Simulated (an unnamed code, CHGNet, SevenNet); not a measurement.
## Lattice parameter c of ZnO (model structure, started from the litharge type, P4/nmm, No. 129, 4 atoms in the cell) at several levels of theory

No measured value is used here.

| level (code) | value (Å) |
|---|---|
| CHGNet 0.3.0 | 4.037 |
| CHGNet-r²SCAN | 3.741 |
| SevenNet-l3i5 | 4.491 |
| LDA (unnamed code) | 3.414 |
| PBE-D3(BJ) (unnamed code) | 3.415 |
| r²SCAN+rVV10 (unnamed code) | 3.373 |

CHGNet 0.3.0, SevenNet-l3i5: the cell has another shape than the first-principles one, perhaps another minimum in the same group. At every level the cell grew by over 20 % in volume from its start. Cutoffs differ between the levels. The unnamed code's density-functional and Hartree–Fock values are scalar-relativistic unless marked +SOC, with PAW data made under PBE.

Machine-learned potentials (CHGNet 0.3.0, CHGNet-r²SCAN, SevenNet-l3i5) are trained on DFT data: a solid inside that data is no test of them.

A model structure was made by putting elements into a prototype or built by hand; it is no filed structure, need not be a known phase, and can be a saddle point held by its symmetry.

The unnamed code is an electronic-structure program.
